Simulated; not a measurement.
Consider the following.

```
PdGe
1.0
    0.00207     2.54222     2.53266
    2.56611    -0.02518     2.55992
    2.54054     2.54390     0.00039
Ge Pd
1 1
Direct
  0.00000   0.00000   0.00000
  0.50000   0.50000   0.50000
```

This is a hypothetical rock-salt cell under strain, not the orthorhombic structure of real PdGe. No spin polarisation.

The values are results of r2SCAN/PAW, no spin-orbit coupling, not measurements. Γ-centred 16×16×16 mesh, Fermi–Dirac width 0.05 eV.

Q: What is the computed band gap?

A: Zero.

Q: Estimate the space group at a tolerance of 0.01 Å.

A: C2/m (No. 12).

Q: Estimate the pressure.

A: 4.9 GPa.

No symmetry-breaking start was tried, so stability is untested.
